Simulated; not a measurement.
Several settings converged on Hf (P-3m1, 2 atoms in the cell)

```yaml
crystal:
  lattice:
    - [1.60298, -2.77643, 0.00000]
    - [1.60298, 2.77643, 0.00000]
    - [0.00000, 0.00000, 5.07525]
  atoms:
    - { symbol: Hf, position: [0.33333, 0.66667, 0.25985] }
    - { symbol: Hf, position: [0.66667, 0.33333, 0.75000] }
```

Base method: PBE (plane waves, PAW).

Base settings: basis.ecutwfc = 420 eV; kpoints.mp_grid.grid = 12 12 7; hamiltonian.xc = pbe; hamiltonian.pseudopotentials = {kind: paw} (the program's default PAW files); scf.occupations.method = fermi_dirac; scf.occupations.width = 0.1 eV.

The count of work is k-points × plane waves × bands × iterations; it is no time. 

**The width of Fermi-Dirac smearing**

In this ladder: kpoints.mp_grid.grid = 20 20 12.

Narrow widths need finer meshes than wide ones, so the last steps can hold mesh noise.

Only quantities that move along the ladder and can be compared are tabulated; pressure and forces are left out, as mesh noise rules them at narrow widths.

| scf.occupations.width | free energy less the last step's (meV/atom) | energy extrapolated to zero width less the last step's (meV/atom) |
|---|---|---|
| 1 eV | -1832.95 | -103.99 |
| 0.5 eV | -454.67 | 28.60 |
| 0.3 eV | -145.97 | 18.72 |
| 0.2 eV | -56.55 | 7.57 |
| 0.1 eV | -9.88 | 1.01 |
| 0.05 eV | 0.00 | 0.00 |

Widest scf.occupations.width that holds the free energy within 5 meV/atom: not settled: the last two steps still differ by 9.9 meV/atom, over half the tolerance, so the ladder does not show it.

Widest scf.occupations.width that holds the energy extrapolated to zero width within 2 meV/atom: not settled: the last two steps still differ by 1.0 meV/atom, over half the tolerance, so the ladder does not show it.

The extrapolation to zero width removes most of the smearing's effect on the energy.

**The width of Methfessel-Paxton smearing**

In this ladder: kpoints.mp_grid.grid = 20 20 12; scf.occupations.method = methfessel_paxton.

Narrow widths need finer meshes than wide ones, so the last steps can hold mesh noise.

Only quantities that move along the ladder and can be compared are tabulated; pressure and forces are left out, as mesh noise rules them at narrow widths.

| scf.occupations.width | free energy less the last step's (meV/atom) |
|---|---|
| 1 eV | 34.94 |
| 0.5 eV | 8.24 |
| 0.3 eV | 2.23 |
| 0.2 eV | 0.78 |
| 0.1 eV | 0.15 |
| 0.05 eV | 0.00 |

Widest scf.occupations.width that holds the free energy within 5 meV/atom of the last step, with all finer ones: 0.3 eV; the step before is off by 8.2 meV/atom.

**The mesh under tetrahedron occupations**

In this ladder: scf.occupations.method = tetrahedron; scf.occupations.width = default.

Only quantities that move along the ladder and can be compared are tabulated.

| kpoints.mp_grid.grid | free energy less the last step's (meV/atom) | pressure (GPa) | largest difference of a force vector from the last step's (eV/Å) | count of work / last |
|---|---|---|---|---|
| 5 5 3 | -3.74 | -0.69 | 0.029 | 0.014 |
| 6 6 4 | 8.75 | -0.35 | 0.015 | 0.024 |
| 8 8 4 | -2.33 | -0.31 | 0.005 | 0.034 |
| 9 9 5 | 0.51 | -0.18 | 0.011 | 0.049 |
| 12 12 7 | 0.63 | -0.18 | 0.006 | 0.11 |
| 14 14 8 | 0.23 | -0.15 | 0.010 | 0.16 |
| 18 18 10 | 0.03 | -0.16 | 0.006 | 0.32 |
| 22 22 12 | -0.02 | -0.15 | 0.002 | 0.55 |
| 27 27 15 | 0.00 | -0.16 | 0.000 | 1.0 |

Coarsest kpoints.mp_grid.grid that holds the forces within 0.02 eV/Å of the last step, with all finer ones: 6 6 4, at 0.024 of the last step's count of work; the step before is off by 0.029 eV/Å.

Coarsest kpoints.mp_grid.grid that holds the free energy within 2 meV/atom of the last step, with all finer ones: 9 9 5, at 0.049 of the last step's count of work; the step before is off by 2.3 meV/atom.

Coarsest kpoints.mp_grid.grid that holds the pressure within 0.5 GPa of the last step, with all finer ones: 6 6 4, at 0.024 of the last step's count of work; the step before is off by 0.54 GPa.

On the base run: the starting cell has typed, rounded lattice constants, without a prior relaxation at this level. Its lattice was rescaled by up to half a per cent. One atom was moved a little off its site on purpose. The program's pressure includes its estimate of the finite-basis (Pulay) stress.

Left out of this page: 4 runs of the series outside the window shown, repeating another row's setting, or not comparable.

Keys are those of the program.
